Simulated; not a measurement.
Consider WS2 in the 2H-MoS2 type structure (space group P6_3/mmc, No. 194; a = 3.1700 Å, c = 12.4918 Å; layered, stacked along the Cartesian z axis).

The values are results of r2SCAN+rVV10, spin-orbit coupling left out, not measurements.

Modification: the layers are restacked (two layers a cell, second shifted by a/√3 one way, start P-6m2; a/√3 is a third of the long diagonal of a hexagonal layer's cell, and shifts in brackets are in units of the in-plane vectors) and relaxed.

Starting cell:

```
CELL_PARAMETERS angstrom
     -1.58498    -2.74527     0.00000
     -1.58498     2.74527     0.00000
      0.00000     0.00000   -12.49180
ATOMIC_POSITIONS crystal
  S  0.66667 0.33333 0.00000
  W  0.33333 0.66667 0.87490
  S  0.66667 0.33333 0.74980
  S  0.00000 0.00000 0.50000
  W  0.66667 0.33333 0.37490
  S  0.00000 0.00000 0.24980
```

Predict the new gap character and energy relative to the base.

The gap character (in this cell's own zone, which can be folded) is indirect, Γ → K–Γ (47 % along); the energy goes up by 1 meV/atom.

With W present, leaving out spin-orbit coupling can change the band edges. Stability against distortions was not tested. Labels are those of the standard path for the cell's own space group.
